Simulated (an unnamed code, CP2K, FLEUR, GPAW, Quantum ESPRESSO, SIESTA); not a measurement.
PbO2 (P4_2/mnm, 6 atoms in the cell) computed with different codes at matched settings

Self-consistent single point.

```yaml
crystal:
  lattice:
    - [5.06289, 0.00000, 0.00000]
    - [0.00000, 5.06289, 0.00000]
    - [0.00000, 0.00000, 3.45536]
  atoms:
    - { symbol: Pb, position: [0.00000, 0.00000, 0.00000] }
    - { symbol: Pb, position: [0.50000, 0.50000, 0.50000] }
    - { symbol: O, position: [0.30743, 0.30743, 0.00000] }
    - { symbol: O, position: [0.69257, 0.69257, 0.00000] }
    - { symbol: O, position: [0.19257, 0.80743, 0.50000] }
    - { symbol: O, position: [0.80743, 0.19257, 0.50000] }
```

Shared settings, as the unnamed code writes them: kpoints.mp_grid.grid = 5 5 7; scf.occupations.method = gaussian; scf.occupations.width = 0.0147 Ry. Potentials and cutoffs stand in the table.

```tsv
code	model	pressure (GPa)	largest force (eV/Å)	cutoff
SIESTA	GGA PBEsol, numerical atomic orbitals DZP, PseudoDojo PBEsol standard norm-conserving potentials (rewritten from UPF to PSML)	-0.18	0.133	grid 350 Ry
GPAW	PBEsol, GPAW PAW datasets PBEsol (made by gpaw-setup)	–	0.120	950 eV
unnamed code	PBEsol, default PAW files made with PBE	-5.47	0.103	30.9 Ry
Quantum ESPRESSO	PBEsol, GBRV 1.5 ultrasoft (PBESOL) pseudopotentials	-5.32	0.106	40 Ry
CP2K	PBEsol, GPW, DZVP-MOLOPT-PBE-GTH basis, GTH-PBE potentials (POTENTIAL_UZH)	1.87	0.026	grid 450 Ry
FLEUR	PBEsol, all-electron FLAPW (FLEUR), scalar-relativistic valence	–	0.134	Kmax 4.3 1/bohr
```

A dash marks a value that a program does not give, or that is left out as unsure.

No clean gap comes from SIESTA, GPAW, Quantum ESPRESSO and CP2K: levels at the Fermi energy touch, overlap or are partly filled at this smearing.

On the unnamed code's run: spin-orbit coupling is off.

The spread over the programs that give each value: pressure within 7.34 GPa; largest force within 0.108 eV/Å.

SIESTA and CP2K use small atom-centred bases, whose incompleteness enters pressures, forces and empty levels differently from a plane-wave cutoff. CP2K's potential for Pb also keeps the 5d electrons in the core (4 valence electrons per Pb), whereas SIESTA, GPAW, Quantum ESPRESSO and FLEUR treat them as valence, so its deviations can't be put down to the basis alone. FLEUR treats all electrons, but the usual bases taken here (sphere radii, linearisation, local orbitals, empty states) were not tested for convergence, so the values are no reference for the others. The unnamed code's pressure is given at a fixed set of plane waves, as the other plane-wave codes print theirs; with its correction for the finite basis it is -4.88 GPa (the shift of 0.59 GPa shows how far the cutoff is from converged). The pressure of GPAW is left out: its cutoff lies under the one at which its stress was checked. In the pressure, SIESTA (by 5.21) and CP2K (by 7.27) lie more than 1 GPa from the median of the plane-wave programs. In the force vectors, CP2K (by 0.120) lies more than 0.08 eV/Å from the median of the plane-wave programs.

The starting cell comes from a database of computed structures (which also holds hypothetical and non-ambient phases and stackings), without a prior relaxation at this level. Its lattice was rescaled by a random factor within 2.5 % of one.

Left out of this page: Elk (not drawn, or without a comparable value).

Keys are those of the unnamed code.
